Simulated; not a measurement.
Starting structure for the (32-50) surface of hcp Ti in its 1x1 cell, outermost plane spacing 0.19 Å in the ideal cut.

```xyz
36
Lattice="4.6515 0.0000 0.0000 0.0000 12.8092 0.0000 0.0000 0.0000 26.5000" Properties=species:S:1:pos:R:3 pbc="T T T"
Ti     1.1629     6.7417     8.1900
Ti     3.4886     8.4271     8.3846
Ti     1.1629    11.7980     8.7738
Ti     3.4886     0.6742     8.9684
Ti     1.1629     4.0450     9.3577
Ti     3.4886     5.7304     9.5523
Ti     1.1629     9.1013     9.9415
Ti     3.4886    10.7867    10.1361
Ti     1.1629     1.3483    10.5254
Ti     3.4886     3.0338    10.7200
Ti     1.1629     6.4046    11.1092
Ti     3.4886     8.0900    11.3038
Ti     1.1629    11.4609    11.6931
Ti     3.4886     0.3371    11.8877
Ti     1.1629     3.7079    12.2769
Ti     3.4886     5.3934    12.4715
Ti     1.1629     8.7642    12.8608
Ti     3.4886    10.4496    13.0554
Ti     1.1629     1.0113    13.4446
Ti     3.4886     2.6967    13.6392
Ti     1.1629     6.0675    14.0285
Ti     3.4886     7.7530    14.2231
Ti     1.1629    11.1238    14.6123
Ti     3.4886     0.0000    14.8069
Ti     1.1629     3.3708    15.1962
Ti     3.4886     5.0563    15.3908
Ti     1.1629     8.4271    15.7800
Ti     3.4886    10.1125    15.9746
Ti     1.1629     0.6742    16.3639
Ti     3.4886     2.3596    16.5585
Ti     1.1629     5.7304    16.9477
Ti     3.4886     7.4159    17.1423
Ti     1.1629    10.7867    17.5316
Ti     3.4886    12.4721    17.7262
Ti     1.1629     3.0338    18.1154
Ti     3.4886     4.7192    18.3100
```

Calculation: PBE (plane waves to 420 eV, PAW).

Slab: 36 atoms, 10.1 Å thick at the start (thin: gaps and levels are the slab's own); k 8x3x1, smearing 0.1 eV, dipole-corrected; all atoms relaxed; held to the start's symmetry, so lower structures may exist; no spin, no spin-orbit, no U.

### Question
Which atoms move most when this structure relaxes, how far, and what energy is gained?

### Answer
the energy falls by 0.95 eV. Moves over a fifth of the largest (Å, atoms counted from 1):

```json
[
 {"atom": "Ti2", "Δx": "0.00", "Δy": "0.28", "Δz": "0.15"},
 {"atom": "Ti35", "Δx": "0.00", "Δy": "-0.28", "Δz": "-0.15"},
 {"atom": "Ti1", "Δx": "0.00", "Δy": "0.03", "Δz": "0.22"},
 {"atom": "Ti36", "Δx": "0.00", "Δy": "-0.03", "Δz": "-0.22"},
 {"atom": "Ti3", "Δx": "0.00", "Δy": "-0.19", "Δz": "0.11"},
 {"atom": "Ti34", "Δx": "0.00", "Δy": "0.19", "Δz": "-0.11"},
 {"atom": "Ti4", "Δx": "0.00", "Δy": "0.16", "Δz": "0.12"},
 {"atom": "Ti33", "Δx": "0.00", "Δy": "-0.16", "Δz": "-0.12"},
 {"atom": "Ti7", "Δx": "0.00", "Δy": "0.08", "Δz": "0.09"},
 {"atom": "Ti30", "Δx": "0.00", "Δy": "-0.08", "Δz": "-0.09"},
 {"atom": "Ti11", "Δx": "0.00", "Δy": "-0.09", "Δz": "0.00"},
 {"atom": "Ti26", "Δx": "0.00", "Δy": "0.09", "Δz": "0.00"},
 {"atom": "Ti8", "Δx": "0.00", "Δy": "0.03", "Δz": "0.07"},
 {"atom": "Ti29", "Δx": "0.00", "Δy": "-0.03", "Δz": "-0.07"},
 {"atom": "Ti6", "Δx": "0.00", "Δy": "0.06", "Δz": "0.01"},
 {"atom": "Ti31", "Δx": "0.00", "Δy": "-0.06", "Δz": "-0.01"},
 {"atom": "Ti14", "Δx": "0.00", "Δy": "0.06", "Δz": "0.00"},
 {"atom": "Ti23", "Δx": "0.00", "Δy": "-0.06", "Δz": "0.00"}
]
```

Path of the relaxation:

| step | E − E_final (eV) | largest force component (eV/Å) |
|---|---|---|
| 1 | 0.953 | 0.890 |
| 2 | 0.124 | 0.336 |
| 3 | 0.031 | 0.110 |
| 4 | 0.007 | 0.053 |
| 5 | 0.005 | 0.053 |
| 6 | 0.000 | 0.016 |
| 7 | 0.000 | 0.016 |
